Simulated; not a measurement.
GaSb under a change: isotropic strain +3.00 %

The parent structure is GaSb in the zinc blende structure (space group F-43m, No. 216; a = 6.111 Å).

Modification: an isotropic linear strain of +3.00 %; the atoms relax in the strained cell.

All numbers come from PBEsol (PAW; 420 eV plane waves; no SOC). k-mesh 13×13×13 (Γ-centred); smearing 0.05 eV (Fermi–Dirac).

- Volume per atom = 31.18 Å³ (base 28.53 Å³)
- Shortest interatomic distance = 2.726 Å (base 2.646 Å)
- Energy relative to the base (free energy F) = +33 meV/atom
- Band gap = zero (base zero)

With Sb present, leaving out spin-orbit coupling can change the band edges. No phonon test of stability was made. All final runs are without spin polarisation. The zero or small gap of GaSb can change with the level of theory.
